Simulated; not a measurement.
# WSe2, response to strain

The reference is WSe2 (space group P6_3/mmc, No. 194; a = 3.230 Å, c = 12.411 Å; layered, stacked along the Cartesian z axis). Axes: x lies along a and z along c of the hexagonal cell.

Strains are applied to the cell and any free atomic positions relax.

The values are results of Kohn–Sham DFT with the PBEsol-D3(BJ) functional, run with PAW and 420 eV plane waves, spin-orbit coupling left out, not measurements.

Notes on the quantities. energy relative to the base: free energy F.

```json
[
 {"change": "base", "smallest direct gap": "1.65 eV", "energy relative to the base": "0 meV/atom", "largest internal atomic displacement": "–", "shortest interatomic distance": "4.745 bohr", "electron mass": "–"},
 {"change": "tensor shear ε_xz = +1.67 %", "smallest direct gap": "1.67 eV", "energy relative to the base": "+2.4 meV/atom", "largest internal atomic displacement": "0.053 Å", "shortest interatomic distance": "4.738 bohr", "electron mass": "0.42 mₑ along x, 0.47 mₑ along y, 0.34 mₑ along z (off the special points)"},
 {"change": "tensor shear ε_xz = +2.00 %", "smallest direct gap": "1.67 eV", "energy relative to the base": "+3.4 meV/atom", "largest internal atomic displacement": "0.065 Å", "shortest interatomic distance": "4.736 bohr", "electron mass": "0.43 mₑ along x, 0.48 mₑ along y, 0.34 mₑ along z (off the special points)"},
 {"change": "tensor shear ε_xz = +1.00 %", "smallest direct gap": "1.66 eV", "energy relative to the base": "+0.9 meV/atom", "largest internal atomic displacement": "0.032 Å", "shortest interatomic distance": "4.741 bohr", "electron mass": "0.42 mₑ along x, 0.47 mₑ along y, 0.34 mₑ along z (off the special points)"},
 {"change": "tensor shear ε_xz = +1.33 %", "smallest direct gap": "1.66 eV", "energy relative to the base": "+1.5 meV/atom", "largest internal atomic displacement": "0.041 Å", "shortest interatomic distance": "4.739 bohr", "electron mass": "0.42 mₑ along x, 0.47 mₑ along y, 0.34 mₑ along z (off the special points)"},
 {"change": "tensor shear ε_xz = +0.33 %", "smallest direct gap": "1.65 eV", "energy relative to the base": "+0.1 meV/atom", "largest internal atomic displacement": "–", "shortest interatomic distance": "4.744 bohr", "electron mass": "0.42 mₑ along x, 0.47 mₑ along y, 0.33 mₑ along z (off the special points)"},
 {"change": "tensor shear ε_xz = +0.67 %", "smallest direct gap": "1.65 eV", "energy relative to the base": "?", "largest internal atomic displacement": "?", "shortest interatomic distance": "4.742 bohr", "electron mass": "0.42 mₑ along x, 0.47 mₑ along y, 0.33 mₑ along z (off the special points)"}
]
```

Task: Some entries are withheld; estimate them.

Result: 
- tensor shear ε_xz = +0.67 %, energy relative to the base: +0.4 meV/atom
- tensor shear ε_xz = +0.67 %, largest internal atomic displacement: 0.020 Å

Spin-orbit coupling, missing from the scalar runs, can matter with W. Masses are band curvatures over ±0.01 Å⁻¹ around the edge. No phonon test of stability was made. k-point labels follow each cell's own Brillouin zone.
